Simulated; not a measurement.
Take Bi (space group R-3m, No. 166; a = 4.472 Å, c = 11.265 Å (hexagonal axes); relaxed with 0.1 eV smearing) as the base. Axes: x lies along a and z along c of the hexagonal cell.

Method: PBEsol-D3(BJ)/PAW, no spin-orbit coupling.

Before the change:

- Shortest interatomic distance: 3.067 Å

The change: biaxial strain −4.80 %, plane normal [001], relaxed out of plane (Cartesian); in-plane vectors clamped, the third vector and the atoms free.

Predict the new ratio −ε⊥/ε∥.

The ratio −ε⊥/ε∥ is 1.43.

How does this affect the shortest interatomic distance?

The shortest interatomic distance increases by 0.008 Å (3.067 Å → 3.075 Å).

No phonon test of stability was made.
